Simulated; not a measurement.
```yaml
crystal:
  lattice:
    - [21.00000, 0.00000, 0.00000]
    - [0.00000, 21.00000, 0.00000]
    - [0.00000, 0.00000, 3.20752]
  atoms:
    - { symbol: Ta, position: [0.27028, 0.42385, 0.50000] }
    - { symbol: Ta, position: [0.27028, 0.57615, 0.50000] }
    - { symbol: Ta, position: [0.34164, 0.34164, 0.00000] }
    - { symbol: Ta, position: [0.34317, 0.50000, 0.00000] }
    - { symbol: Ta, position: [0.34164, 0.65836, 0.00000] }
    - { symbol: Ta, position: [0.42385, 0.27028, 0.50000] }
    - { symbol: Ta, position: [0.41981, 0.41981, 0.50000] }
    - { symbol: Ta, position: [0.41981, 0.58019, 0.50000] }
    - { symbol: Ta, position: [0.42385, 0.72972, 0.50000] }
    - { symbol: Ta, position: [0.50000, 0.34317, 0.00000] }
    - { symbol: Ta, position: [0.50000, 0.50000, 0.00000] }
    - { symbol: Ta, position: [0.50000, 0.65683, 0.00000] }
    - { symbol: Ta, position: [0.57615, 0.27028, 0.50000] }
    - { symbol: Ta, position: [0.58019, 0.41981, 0.50000] }
    - { symbol: Ta, position: [0.58019, 0.58019, 0.50000] }
    - { symbol: Ta, position: [0.57615, 0.72972, 0.50000] }
    - { symbol: Ta, position: [0.65836, 0.34164, 0.00000] }
    - { symbol: Ta, position: [0.65683, 0.50000, 0.00000] }
    - { symbol: Ta, position: [0.65836, 0.65836, 0.00000] }
    - { symbol: Ta, position: [0.72972, 0.42385, 0.50000] }
    - { symbol: Ta, position: [0.72972, 0.57615, 0.50000] }
```

Method: PBE (plane waves to 420 eV, PAW). Mesh 1×1×20. No spin polarisation, so a magnetic state wasn't tested. Periodic along z alone, with about 11 Å of vacuum beside it. A model structure. Symmetry and one short period hold its shape; lower forms weren't sought. Values not marked SOC lack spin–orbit coupling. Buckling under compression is shut out by symmetry and the short period.

Problem. Say what this body is, and give its properties.

Solution. Bare Ta wire along [100], 21 atoms a period. An idealised model, cut from the bulk lattice.
| Item | Result |
|---|---|
| largest distance between nuclei across the axis | 10.16 Å |
| energy over the bulk Ta | +972 meV/atom |
| PBE gap | none (under 0.01 eV) |
| work function (PBE) | 4.01 eV |
| axial stiffness dF/dε | 126 nN |
